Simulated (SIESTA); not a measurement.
Worked example: self-consistent single point of NbN (Fm-3m, 2 atoms in the cell) in SIESTA

Computed with GGA PBE, numerical atomic orbitals DZP, PseudoDojo PBE standard norm-conserving potentials (rewritten from UPF to PSML) run with SIESTA.

The input file:

```
# files in the folder: Nb.psml N.psml (PseudoDojo PBE standard)
SystemName  NbN
SystemLabel NbN

NumberOfAtoms                2
NumberOfSpecies              2
%block ChemicalSpeciesLabel
  1 41 Nb
  2 7 N
%endblock ChemicalSpeciesLabel
LatticeConstant              1.0 Ang
%block LatticeVectors
     0.000000000    2.211319000    2.211319000
     2.211319000    0.000000000    2.211319000
     2.211319000    2.211319000    0.000000000
%endblock LatticeVectors
AtomicCoordinatesFormat      Bohr
%block AtomicCoordinatesAndAtomicSpecies
     4.178787284    4.178787284    4.178787284  1
     0.000000000    0.000000000    0.000000000  2
%endblock AtomicCoordinatesAndAtomicSpecies

XC.functional                GGA
XC.authors                   PBE
PAO.BasisSize                DZP
PAO.EnergyShift              0.01 Ry
MeshCutoff                   400 Ry
%block kgrid.MonkhorstPack
   17   0   0  0.0
    0  17   0  0.0
    0   0  17  0.0
%endblock kgrid.MonkhorstPack
OccupationFunction           FD
ElectronicTemperature        1160.45 K

MaxSCFIterations             150
SCF.Mixer.Method             Broyden
SCF.Mixer.Weight             0.2
SCF.Mixer.History            6
SCF.DM.Tolerance             1.0E-05
Diag.ParallelOverK           true
WriteForces                  true
```

The program printed (abridged):

```
reinit: Reading from file input.fdf

reinit: System Name: NbN
reinit: System Label: NbN

coor:   Atomic-coordinates input format  =     Cartesian coordinates
coor:                                            (in Bohr units)

siesta: Atomic coordinates (Bohr) and species
siesta:      4.17879   4.17879   4.17879  1        1
siesta:      0.00000   0.00000   0.00000  2        2

siesta: System type = bulk

initatomlists: Number of atoms, orbitals, and projectors:      2    32    26

siesta: ******************** Simulation parameters ****************************
redata: Spin configuration                          = none
redata: Time-Reversal Symmetry                      = T
redata: Number of Atomic Species                    =        2
redata: Mesh Cutoff                                 =   400.0000 Ry
redata: Net charge of the system                    =     0.0000 |e|
redata: Min. number of SCF Iter                     =        0
redata: Max. number of SCF Iter                     =      150
redata: SCF convergence failure will abort job
redata: SCF mix quantity                            = Hamiltonian
redata: Mix DM or H after convergence               =   F
redata: Recompute H after scf cycle                 =   F
redata: Mix DM in first SCF step                    =   T
redata: No kicks to SCF
redata: DM Mixing Weight for Kicks                  =     0.5000
redata: Require Harris convergence for SCF          =   F
redata: Harris energy tolerance for SCF             =     0.000100 eV
redata: Require DM convergence for SCF              =   T
redata: DM tolerance for SCF                        =     0.000010
redata: Require EDM convergence for SCF             =   F
redata: EDM tolerance for SCF                       =     0.001000 eV
redata: Require H convergence for SCF               =   T
redata: Hamiltonian tolerance for SCF               =     0.001000 eV
redata: Require (free) Energy convergence for SCF   =   F
redata: (free) Energy tolerance for SCF             =     0.000100 eV
redata: Using DFT-D3 dispersion                     =   F
redata: Using Saved Data (generic)                  =   F
redata: Method of Calculation                       = Diagonalization
redata: Electronic Temperature                      =  1160.4500 K
redata: Number of TDED substeps                     =        3
redata: Dynamics option                             = Single-point calculation
redata: Save all siesta data in one NC              =   F
redata: ***********************************************************************

%block SCF.Mixers
  Broyden
%endblock SCF.Mixers

%block SCF.Mixer.Broyden
  # Mixing method
  method broyden

  # Mixing options
  weight 0.2000
  weight.linear 0.2000
  weight.prime 0.2000
  history 6
%endblock SCF.Mixer.Broyden

DM_history_depth set to one: no extrapolation allowed by default for geometry relaxation
Size of DM history Fstack: 1
Total number of electrons:    18.000000
Total ionic charge:    18.000000

* ProcessorY, Blocksize:    1  33

* Orbital distribution balance (max,min):    32    32

 Kpoints in:         2601 . Kpoints trimmed:         2457

siesta: k-grid: Number of k-points = 2457
siesta: k-points from Monkhorst-Pack grid
siesta: k-cutoff (effective) =    26.582 Ang
siesta: k-point supercell and displacements
siesta: k-grid:    17     0     0      0.000
siesta: k-grid:     0    17     0      0.000
siesta: k-grid:     0     0    17      0.000

diag: Algorithm                                     = D&C
diag: Parallel over k                               =   F
diag: Use parallel 2D distribution                  =   F
diag: Parallel block-size                           = 33
diag: Parallel distribution                         =     1 x     1
diag: Used triangular part                          = Lower
diag: Absolute tolerance                            =  0.100E-15
diag: Orthogonalization factor                      =  0.100E-05
diag: Memory factor                                 =  1.0000

superc: Internal auxiliary supercell:     7 x     7 x     7  =     343
superc: Number of atoms, orbitals, and projectors:    686  10976   8918

                        Single-point calculation

superc: Internal auxiliary supercell:     7 x     7 x     7  =     343
superc: Number of atoms, orbitals, and projectors:    686  10976   8918

outcell: Unit cell vectors (Ang):
        0.000000    2.211319    2.211319
        2.211319    0.000000    2.211319
        2.211319    2.211319    0.000000

outcell: Cell vector modules (Ang)   :    3.127277    3.127277    3.127277
outcell: Cell angles (23,13,12) (deg):     60.0000     60.0000     60.0000
outcell: Cell volume (Ang**3)        :     21.6264
new_DM -- step:     1
Initializing Density Matrix...

Attempting to read DM from file... Failed...
DM filled with atomic data:

InitMesh: MESH = 32 x 32 x 32 = 32768
InitMesh: Mesh cutoff (required, used) =   400.000   434.071 Ry

stepf: Fermi-Dirac step function

        iscf     Eharris(eV)        E_KS(eV)     FreeEng(eV)     dDmax    Ef(eV) dHmax(eV)
   scf:    1    -1949.433479    -1970.453309    -1970.476872  0.623721 -1.413427 11.615046
   scf:    2    -1981.281277    -1977.004006    -1977.030309  0.183720 -1.810973  4.587418
   scf:    3    -1978.138402    -1977.974330    -1978.004421  0.149250 -2.192356  1.034352
   scf:    4    -1977.841607    -1977.964512    -1977.995180  0.082834 -2.432121  1.102122
   scf:    5    -1978.053169    -1978.036474    -1978.068092  0.042045 -2.539263  0.025852
   scf:    6    -1978.029084    -1978.033977    -1978.065404  0.009090 -2.523029  0.218179
   scf:    7    -1978.037693    -1978.036224    -1978.067758  0.004315 -2.536910  0.082862
   scf:    8    -1978.036614    -1978.036555    -1978.068154  0.002628 -2.545075  0.003150
   scf:    9    -1978.036553    -1978.036555    -1978.068154  0.000217 -2.545643  0.000333
   scf:   10    -1978.036555    -1978.036555    -1978.068154  0.000079 -2.545759  0.000142
   scf:   11    -1978.036555    -1978.036555    -1978.068154  0.000022 -2.545798  0.000102
   scf:   12    -1978.036555    -1978.036555    -1978.068154  0.000004 -2.545802  0.000082

SCF Convergence by DM+H criterion
max |DM_out - DM_in|         :     0.0000043456
max |H_out - H_in|      (eV) :     0.0000824313
SCF cycle converged after 12 iterations

Using DM_out to compute the final energy and forces

siesta: E_KS(eV) =            -1978.0366

siesta: E_KS - E_eggbox =     -1978.0366

siesta: Atomic forces (eV/Ang):
     1    0.000000    0.000000    0.000000
     2   -0.000000   -0.000000   -0.000000
   Tot   -0.000000   -0.000000   -0.000000
   Max    0.000000
   Res    0.000000    sqrt( Sum f_i^2 / 3N )
   Max    0.000000    constrained

Stress tensor Voigt[x,y,z,yz,xz,xy] (kbar):      -49.22      -49.22      -49.22       -0.02       -0.02       -0.02
(Free)E + p*V (eV/cell)    -1977.4038
Target enthalpy (eV/cell)    -1978.0682

siesta: Program's energy decomposition (eV):
siesta: Ebs     =      -427.000062
siesta: Eions   =      3309.796240
siesta: Ena     =       873.188559
siesta: Ekin    =       685.081245
siesta: Enl     =       184.639710
siesta: Eso     =         0.000000
siesta: Edftu   =         0.000000
siesta: DEna    =        26.458726
siesta: DUscf   =         1.723124
siesta: DUext   =         0.000000
siesta: Ex      =      -407.988603
siesta: Ec      =       -31.343078
siesta: Exc     =      -439.331681
siesta: Eharris =     -1978.036555
siesta: Etot    =     -1978.036555
siesta: FreeEng =     -1978.068154

siesta: Stress tensor (static) (eV/Ang**3):
siesta:    -0.030721   -0.000014   -0.000014
siesta:    -0.000014   -0.030721   -0.000014
siesta:    -0.000014   -0.000014   -0.030721

siesta: Cell volume =         21.626398 Ang**3

siesta: Pressure (static):
siesta:                Solid            Molecule  Units
siesta:           0.00033459          0.00033459  Ry/Bohr**3
siesta:           0.03072099          0.03072098  eV/Ang**3
siesta:          49.22044710         49.22044215  kBar
```

The run converged in 12 iterations.

The starting cell comes from a database of computed structures (which also holds hypothetical and non-ambient phases and stackings), without a prior relaxation at this level. Its lattice was rescaled by a random factor within 2.5 % of one. Spin polarisation is off. Values carry the incompleteness of an atom-centred basis. With a pressure of about 5 GPa the cell is away from its equilibrium volume at this level.

Cost on one core of a shared machine: roughly 80 s.
